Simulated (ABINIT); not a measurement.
## Short convergence ladders for K (Im-3m, 1 atom in the cell)

```
CELL_PARAMETERS angstrom
     -2.65320     2.65320     2.65320
      2.65320    -2.65320     2.65320
      2.65320     2.65320    -2.65320
ATOMIC_POSITIONS crystal
  K  0.00000 0.00000 0.00000
```

Base method: PBE, PAW (JTH v2.0 PBE PAW) (plane waves; ABINIT).

Base settings: pseudos = [K.GGA_PBE-JTH.xml]; ecut = 21 Ha; pawecutdg = 42 Ha; occopt = 3; tsmear = 0.1 eV; ngkpt = 5 5 5; nshiftk = 1; shiftk = 0 0 0; potentials = JTH v2.0 PBE PAW; nband = 10.

The count of work is k-points × plane waves × bands × iterations; it is no time. Core times come from one kind of shared machine, to one figure; runs under 30 s give none.

**Shifted k-point meshes**

In this ladder: shiftk = 0.5 0.5 0.5.

Only quantities that move along the ladder and can be compared are tabulated.

These are the values that this program gave, and no reference: the one-centre exchange-correlation terms come from a truncated expansion.

```tsv
ngkpt	free energy less the last step's (meV/atom)	pressure (GPa)	count of work / last	core time / last (rough)
2 2 2	37.10	0.14	0.017	–
4 4 4	-9.87	-0.03	0.045	–
6 6 6	-9.95	-0.06	0.091	–
8 8 8	-2.38	-0.05	0.25	0.2
10 10 10	-0.41	-0.05	0.39	0.4
13 13 13	0.09	-0.04	0.59	0.5
15 15 15	0.03	-0.04	0.78	0.7
17 17 17	0.00	-0.04	1.0	1
```

Coarsest ngkpt that holds the free energy within 1 meV/atom of the last step, with all finer ones: 10 10 10, at 0.39 of the last step's count of work and about 0.4 of the last step's time; the step before is off by 2.4 meV/atom.

Coarsest ngkpt that holds the pressure within 0.1 GPa of the last step, with all finer ones: 4 4 4, at 0.045 of the last step's count of work; the step before is off by 0.19 GPa.

Two neighbours can agree and both be off: 4 4 4 and 6 6 6 differ by 0.08 meV/atom in the free energy, yet lie about 9.9 meV/atom from the last step.

**The k-point mesh at a smearing width of 0.3 eV**

In this ladder: tsmear = 0.3 eV.

Only quantities that move along the ladder and can be compared are tabulated.

These are the values that this program gave, and no reference: the one-centre exchange-correlation terms come from a truncated expansion.

| ngkpt | free energy less the last step's (meV/atom) | pressure (GPa) | count of work / last | core time / last (rough) |
|---|---|---|---|---|
| 3 3 3 | -45.70 | -0.07 | 0.022 | – |
| 4 4 4 | 9.81 | 0.09 | 0.048 | – |
| 5 5 5 | -2.23 | 0.04 | 0.077 | – |
| 6 6 6 | 0.73 | 0.06 | 0.096 | – |
| 7 7 7 | -0.24 | 0.05 | 0.15 | 0.2 |
| 10 10 10 | 0.01 | 0.05 | 0.25 | 0.3 |
| 14 14 14 | 0.00 | 0.05 | 0.63 | 0.5 |
| 17 17 17 | 0.00 | 0.05 | 1.0 | 1 |

Coarsest ngkpt that holds the pressure within 0.05 GPa of the last step, with all finer ones: 4 4 4, at 0.048 of the last step's count of work; the step before is off by 0.12 GPa.

Coarsest ngkpt that holds the free energy within 5 meV/atom of the last step, with all finer ones: 5 5 5, at 0.077 of the last step's count of work; the step before is off by 9.8 meV/atom.

**The width of Methfessel-Paxton smearing**

In this ladder: occopt = 6; ngkpt = 8 8 8.

Narrow widths need finer meshes than wide ones, and the mesh is held at 8 8 8 here. Mesh errors at the narrow widths can be as large as the few meV/atom in this table, so it shows smearing and mesh errors together and can't tell which width is narrow enough.

Only quantities that move along the ladder and can be compared are tabulated; pressure and forces are left out, as mesh noise rules them at narrow widths.

These are the values that this program gave, and no reference: the one-centre exchange-correlation terms come from a truncated expansion.

```tsv
tsmear	free energy less the last step's (meV/atom)
1 eV	-4.03
0.5 eV	-5.94
0.3 eV	-3.53
0.2 eV	-1.76
0.1 eV	-0.26
0.05 eV	0.00
```

On the base run: the starting cell has typed, rounded lattice constants, without a prior relaxation at this level. Its lattice was rescaled by up to half a per cent.

Left out of this page: 2 runs of the series with a known weakness of the program.
